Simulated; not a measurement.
# fcc Cu: the defect V_Cu+Ag_Cu

Method: PBE, PAW (plane waves to 420 eV). Details: 32-site cell; 6×6×6 shifted k-points; start: the Cu site; Cu 2.57 Å away; no Hubbard U; not converged in cell size; the relaxation kept the symmetry of the starting site; relaxed from one start, so a lower configuration may exist.

Neighbours after relaxation, in Å: of the emptied site: Ag 2.42, Cu 2.53, Cu 2.53, Cu 2.54, Cu 2.54, Cu 2.54, Cu 2.54, Cu 2.54 (the shell may go on); of the Ag atom: Cu 2.58, Cu 2.58, Cu 2.58, Cu 2.58, Cu 2.62, Cu 2.62, Cu 2.67, Cu 2.67 (the shell may go on).

Formation energies E_f are those of the neutral cell. Chemical conditions: host crystal and elements as references (Δμ(Cu) = 0.00 eV, Δμ(Ag) = 0.00 eV; Ag taken from its element, since no compound that bounds it was computed at this level; only phases computed here count, gases as isolated molecules at 0 K). Reference phases: Ag: fcc Ag, Cu: fcc Cu.

The name describes the start; the neighbours show where the atoms ended.

```
charge         moment (μB)  point group  largest move off a lattice site (Å)  E_f, host crystal and elements as references (eV)
------  ------------------  -----------  -----------------------------------  -------------------------------------------------
0       not spin-polarised          C2v                                 0.15                                               1.43
```

Point groups are those of the whole cell at tolerances of 0.03 and 0.1 Å ("near" where only the looser one holds); none is given for unsettled states.

All states together cost very roughly 40 core-minutes.
